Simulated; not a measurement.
A computed series for Mg2Sn: response to strain

Base system: Mg$_{2}$Sn (space group Fm-3m, No. 225; a = 6.818 Å; relaxed with 0.1 eV smearing). Axes: x, y, z lie along the cube axes.

Strains are applied to the cell and any free atomic positions relax.

All numbers come from PBE (plane waves to 420 eV, PAW, no spin-orbit coupling).

Candidates:
(a) uniaxial strain ε_zz = −1.50 %
(b) uniaxial strain ε_zz = −2.00 %
(c) uniaxial strain ε_zz = −1.00 %

Notes on the quantities. energy relative to the base: free energy F.

Problem. Order them by energy relative to the base, highest first.

Solution. (b) uniaxial strain ε_zz = −2.00 % (+2.4 meV/atom), (a) uniaxial strain ε_zz = −1.50 % (+1.3 meV/atom), (c) uniaxial strain ε_zz = −1.00 % (+0.6 meV/atom)

Stability against distortions was not tested.

The program is an electronic-structure code.
